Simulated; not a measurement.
This concerns the energy of the reaction as written. Reaction: 2 cell B + Si (diamond) → cell A. A negative value means that the right-hand side lies lower.

Cell A: a cell of composition Si49C48, 3.12 g/cm³, strained in plane, with a, b and their angle held at those of SiC (3C, zinc blende, F-43m); spin state with PBE: run without spin, k-point mesh 4×3×1.
```xyz
97
Lattice="6.1908 0.0000 -0.1963 0.0000 7.5859 -0.0003 -0.7309 -0.0010 22.1826" Properties=species:S:1:pos:R:3 pbc="T T T"
Si     6.0845     4.8242     2.1486
C     -0.1188     2.9130     2.2478
Si     1.4158     2.2885     3.1564
C      1.3586     0.4092     3.2846
Si     1.2605     7.2949     1.5185
Si     1.4575     4.8286     4.9420
C      1.3355     5.4810     1.4318
C      1.4352     2.9296     4.9580
Si    -0.0870     2.2551     0.4049
Si     6.0536     7.3458     4.0252
C      5.7907     0.4029     0.5037
C      6.0709     5.4491     3.9454
Si    -0.0062     4.8347     7.5875
C      6.0792     2.9336     7.5177
Si     1.4325     2.2907     8.6023
C      1.6591     0.4242     8.7481
Si     1.5389     7.3544     6.8802
Si     1.6250     4.8244    10.0103
C      1.5196     5.4645     6.7074
C      1.1743     2.9612    10.3217
Si     6.0926     2.2996     5.7252
Si     0.1830     7.3665     9.7204
C      6.1387     0.4053     5.8341
C      0.0682     5.5363     9.3052
Si     5.4076     0.4774    12.7759
C      5.5757     2.3368    13.0189
Si     0.9235     3.0061    14.0782
C      0.8231     4.9066    14.1713
Si     0.7361     5.6135    12.4437
Si     0.8937     0.4697    15.7283
C      0.6912     7.4548    11.9704
C      0.9143     2.3629    15.8738
Si     5.7494     3.0817    11.3059
Si    -0.6867     5.5380    15.0492
C      5.3617     4.9048    11.6214
C      5.4924     7.4311    14.6583
Si    -0.5221     0.4667    18.4774
C     -0.6203     2.3516    18.6665
Si     0.9312     2.9589    19.5689
C      0.9989     4.8426    19.4780
Si     0.9439     5.5250    17.6490
Si     1.2568     0.4435    21.1072
C      0.9881     7.4245    17.5382
C      0.7968     2.3101    21.3711
Si    -0.6230     2.9983    16.8351
Si     5.6304     5.4749    20.1079
C     -0.6119     4.8932    16.8138
C      5.8879     7.3401    19.9980
Si     2.8729     4.8384     2.2092
C      2.9453     2.9462     2.1769
Si     4.5150     2.2997     3.0438
C      4.4575     0.4070     3.2038
Si     4.3316     7.3209     1.4638
Si     4.5456     4.8266     4.8345
C      4.4662     5.4422     1.4154
C      4.5312     2.9275     4.8511
Si     2.9981     2.3150     0.3763
Si     2.9439     7.3470     4.1218
C      2.7695     0.4125     0.6389
C      2.9712     5.4554     4.0228
Si     3.0912     4.8346     7.4913
C      2.9857     2.9335     7.6155
Si     4.5279     2.2901     8.5048
C      4.7542     0.4235     8.6484
Si     4.6332     7.3530     6.7784
Si     4.7183     4.8243     9.9138
C      4.6111     5.4627     6.6042
C      4.2696     2.9602    10.2242
Si     2.9969     2.2990     5.8224
Si     3.2789     7.3666     9.6224
C      3.0410     0.4058     5.9309
C      3.1645     5.5373     9.2067
Si     2.3111     0.4782    12.8743
C      2.4804     2.3374    13.1169
Si     4.0188     3.0108    13.9790
C      3.9179     4.9110    14.0902
Si     3.8307     5.6149    12.3538
Si     3.9897     0.4796    15.6219
C      3.7867     7.4548    11.8753
C      4.0088     2.3723    15.7691
Si     2.6538     3.0819    11.4039
Si     2.3894     5.5407    14.9544
C      2.2700     4.9045    11.7174
C      2.3945     7.4323    14.7567
Si     2.5833     0.4912    18.3597
C      2.4770     2.3633    18.5554
Si     4.0172     3.0160    19.4356
C      4.0892     4.8781    19.1823
Si     4.0486     5.5327    17.4692
Si     4.4140    -0.1180    21.0418
C      4.0845     7.4316    17.4203
C      3.8737     2.9531    21.4894
Si     2.4728     3.0069    16.7334
Si     2.5990     5.5539    20.1446
C      2.4515     4.8989    16.7225
C      2.7406     7.4503    20.1112
Si     3.9134     4.8724    21.8604
```

Cell B: a cell of composition Si24C24, 3.07 g/cm³, strained in plane, with a, b and their angle held at those of SiC (3C, zinc blende, F-43m); spin state with PBE: run without spin, k-point mesh 7×3×1.
```
CELL_PARAMETERS angstrom
      3.09693     0.00000     0.00000
      0.00000     7.58590     0.00000
      0.00000     0.00000    22.17323
ATOMIC_POSITIONS crystal
  Si 0.00000 0.64407 0.09484
  C  0.00000 0.39532 0.09756
  Si 0.50000 0.31147 0.13930
  C  0.50000 0.06279 0.14633
  Si 0.50000 0.96276 0.06912
  Si 0.50000 0.64507 0.21849
  C  0.50000 0.72559 0.05945
  C  0.50000 0.39516 0.22117
  Si 0.00000 0.30203 0.01776
  Si 0.00000 0.97642 0.18393
  C  0.00000 0.05906 0.03166
  C  0.00000 0.72688 0.17930
  Si 0.00000 0.64565 0.33852
  C  0.00000 0.39606 0.34442
  Si 0.50000 0.31596 0.38680
  C  0.50000 0.06619 0.38567
  Si 0.50000 0.97732 0.30267
  Si 0.50000 0.64628 0.46198
  C  0.50000 0.72829 0.29977
  C  0.50000 0.39360 0.46744
  Si 0.00000 0.31310 0.26230
  Si 0.00000 0.96942 0.41808
  C  0.00000 0.06276 0.26484
  C  0.00000 0.73172 0.41810
  Si 0.00000 0.05593 0.59484
  C  0.00000 0.30468 0.59756
  Si 0.50000 0.38853 0.63930
  C  0.50000 0.63721 0.64633
  Si 0.50000 0.73724 0.56912
  Si 0.50000 0.05493 0.71849
  C  0.50000 0.97441 0.55945
  C  0.50000 0.30484 0.72117
  Si 0.00000 0.39797 0.51776
  Si 0.00000 0.72358 0.68393
  C  0.00000 0.64094 0.53166
  C  0.00000 0.97312 0.67930
  Si 0.00000 0.05435 0.83852
  C  0.00000 0.30394 0.84442
  Si 0.50000 0.38404 0.88680
  C  0.50000 0.63381 0.88567
  Si 0.50000 0.72268 0.80267
  Si 0.50000 0.05372 0.96198
  C  0.50000 0.97171 0.79977
  C  0.50000 0.30640 0.96744
  Si 0.00000 0.38690 0.76230
  Si 0.00000 0.73058 0.91808
  C  0.00000 0.63724 0.76484
  C  0.00000 0.96828 0.91810
```

Reference: Si (diamond, Fd-3m), 2 atoms in the cell, k-point mesh 10×10×10 on the run's own vectors. Conventional cell: a = 5.4700 Å, b = 5.4700 Å, c = 5.4700 Å, α = 90.00°, β = 90.00°, γ = 90.00°.

Computed with an electronic-structure code (plane waves, PAW), the program's default PAW set, cutoff 420 eV, 500 eV for r2SCAN. The structures are at rest with PBE, within the held lattices; other levels are single points on them. HSE06 runs on coarser k-point meshes, mended by the PBE difference between the two meshes. Neutral cells; Fermi-Dirac smearing of at most 0.05 eV in the solids, energies taken to zero width. The lattices are those relaxed with PBE or held as stated, so at other levels the solids can be strained, which adds to the spread. Larger cells are relaxed from a start prepared with the learned potential CHGNet, on a coarser mesh till forces fall under 0.03 eV/Å, which some starts already meet. A dispersion term (D3(BJ), or D4 for r2SCAN) was computed beside these levels and is taken off wherever the name lacks it. The PAW files were made for PBE and serve at the other functionals too. Space groups of crystals are read within 0.01 Å. Nuclei at rest; no vibrational terms. Cells are local rest points, mostly with their start's symmetry. No correction for cell size. The cells' k-point meshes differ in density, so the last digit is unsettled. Cell B has symmetry Pmc2₁ within 0.02 Å and got no random move, so less symmetric positions, which may lie lower, weren't tried.

Q: What is the computed value (PBE)?

A: -4.17 eV, for 2 cell B + Si (diamond) → cell A.

Q: List the value at the remaining levels and say how far they part.

A: 
```json
[
 {"Method": "r2SCAN", "value (eV)": "-4.49", "less PBE": "-0.32"},
 {"Method": "HSE06", "value (eV)": "-5.01", "less PBE": "-0.84"}
]
```

The levels shown span 0.84 eV, from HSE06 (-5.01) to PBE (-4.17).

The program is an electronic-structure code.
